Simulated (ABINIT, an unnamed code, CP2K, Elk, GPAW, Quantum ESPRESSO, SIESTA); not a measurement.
## Code comparison for CsAu (Pm-3m, 2 atoms in the cell)

Self-consistent single point.

```
CELL_PARAMETERS angstrom
      4.18306     0.00000     0.00000
      0.00000     4.18306     0.00000
      0.00000     0.00000     4.18306
ATOMIC_POSITIONS crystal
  Cs 0.00000 0.00000 0.00000
  Au 0.50000 0.50000 0.50000
```

All programs got the same cell, k-point mesh and kind of occupations (in the unnamed code's words: kpoints.mp_grid.grid = 6 6 6; scf.occupations.method = fermi_dirac; scf.occupations.width = 0.0037 Ry); potentials, basis and cutoffs are each program's usual ones.

| code | model | pressure (GPa) | gap on the mesh (eV) | k-points | cutoff |
|---|---|---|---|---|---|
| ABINIT | PBEsol, norm-conserving pseudopotentials (PseudoDojo nc-sr-04 PBEsol standard) | -0.26 | 0.820 | 20 | 1034 eV |
| Quantum ESPRESSO | PBEsol, PseudoDojo standard norm-conserving (PBESOL) pseudopotentials | -0.26 | 0.820 | 20 | 80 Ry |
| GPAW | PBEsol, GPAW PAW datasets PBEsol (made by gpaw-setup) | -0.05 | 0.745 | 20 | 600 eV |
| unnamed code | PBEsol, default PAW files made with PBE | -0.21 | 0.811 | 20 | 30.9 Ry |
| CP2K | PBEsol, GPW, DZVP-MOLOPT-SR-GTH basis, GTH-PBE potentials (GTH_POTENTIALS) | 0.41 | 0.681 | 112 | grid 500 Ry |
| Elk | PBEsol, all-electron FP-LAPW, Elk's shipped species files, APW+lo basis with extra local orbitals | – | 0.854 | 20 | rgkmax 8 |
| SIESTA | GGA PBEsol, numerical atomic orbitals TZP, PseudoDojo PBEsol standard norm-conserving potentials (rewritten from UPF to PSML) | -0.69 | 0.620 | 132 | grid 350 Ry |

A dash marks a value that a program does not give, or that is left out as unsure.

Gaps are read on the mesh.

The spread over the programs that give each value: pressure within 1.10 GPa; gap on the mesh within 0.234 eV.

The starting cell comes from a database of computed structures (which also holds hypothetical and non-ambient phases and stackings), without a prior relaxation at this level. Its lattice was rescaled by a random factor within 2.5 % of one. On the unnamed code's run: Spin-orbit coupling is off.

**Question.** Why do the programs differ, and what cannot be compared?

**Answer.** Differences of this kind can come from the potentials, where these differ, and from what each basis and cutoff leave unconverged. The valence holds different numbers of electrons (ABINIT 28, Quantum ESPRESSO 28, GPAW 20, the unnamed code 28, CP2K 20, SIESTA 28). The zero of total energies and Fermi levels follows the potentials and each program's conventions, so they are not compared here. CP2K and SIESTA use small atom-centred bases, whose incompleteness enters pressures, forces and empty levels differently from a plane-wave cutoff. Elk treats all electrons, but the usual bases taken here (sphere radii, linearisation, local orbitals, empty states) were not tested for convergence, so the values are no reference for the others. The unnamed code's pressure is given at a fixed set of plane waves, as the other plane-wave codes print theirs. The unnamed code's smearing width was typed in Ry to four decimals, so it matches the others to a few per cent. The programs reduce the same mesh by symmetry to different extents, which changes the work and not the result. In the gap, CP2K (by 0.134) and SIESTA (by 0.195) lie more than 0.12 eV from the median of the plane-wave programs.

Left out of this page: FLEUR (with a known weakness of the program).

Keys are those of the unnamed code.
